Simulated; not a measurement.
## InAgTe$_{2}$ in the chalcopyrite structure (space group I-42d, No. 122)

```
CELL_PARAMETERS angstrom
     -3.28433     3.28433     6.49971
      3.28433    -3.28433     6.49971
      3.28433     3.28433    -6.49971
ATOMIC_POSITIONS crystal
  In 0.50000 0.50000 0.00000
  In 0.25000 0.75000 0.50000
  Te 0.37500 0.36941 0.49441
  Te 0.63059 0.12500 0.00559
  Te 0.87500 0.88059 0.50559
  Te 0.11941 0.62500 0.99441
  Ag 0.00000 0.00000 0.00000
  Ag 0.75000 0.25000 0.50000
```

Method: PBE, PAW, cutoff 420 eV, no spin-orbit coupling. Γ-centred 7×7×7 mesh, Fermi–Dirac width 0.05 eV.

```yaml
volume_per_atom: 35.06 Å³
density: 5.66 g/cm³
band_gap: "0.05 eV (direct, at Γ)"
total_energy: -6787.368 eV/atom (σ→0; compares only within this code and set-up)
```

Spin-orbit coupling, missing from the scalar runs, can matter with Te. Stability against distortions was not tested. A zero or small gap of InAgTe2 can be the functional's error rather than a property of the material.
